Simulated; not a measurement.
A 16-atom cell of (Ga,In)As started in the wurtzite structure, site fractions Ga 0.750, In 0.250, short-range order -0.11 among the nearest mixed sites of the first mixed sublattice (0 is random, a negative value favours unlike neighbours), space group Pmc2_1 at the end, an ordered arrangement that its symmetry holds. The mixed sublattice has 8 sites.

The mixing enthalpy is taken against the end members in the wurtzite type (which need not be the stable form of GaAs and InAs), relaxed in the same cell and mesh.

Calculation: PBE (plane waves to 420 eV, PAW). Spin–orbit coupling is left out; PBE gaps are too small against experiment. Its k-point mesh 3×4×4, Fermi–Dirac width 0.01 eV.

| cell | energy at zero smearing (eV) |
|---|---|
| GaAs | -69118.652 |
| InAs | -83635.588 |
| Ga3InAs4 | -72747.740 |

Task: Work out the mixing enthalpy per mixed site and the interaction parameter Ω of a regular solution.

Result: With x = 2/8 of the second end member, ΔH = [-72747.740 − 6/8 × (-69118.652) − 2/8 × (-83635.588)] / 8 = 18.2 meV against the separate end members. Ω = ΔH / x(1 − x) = 97 meV.
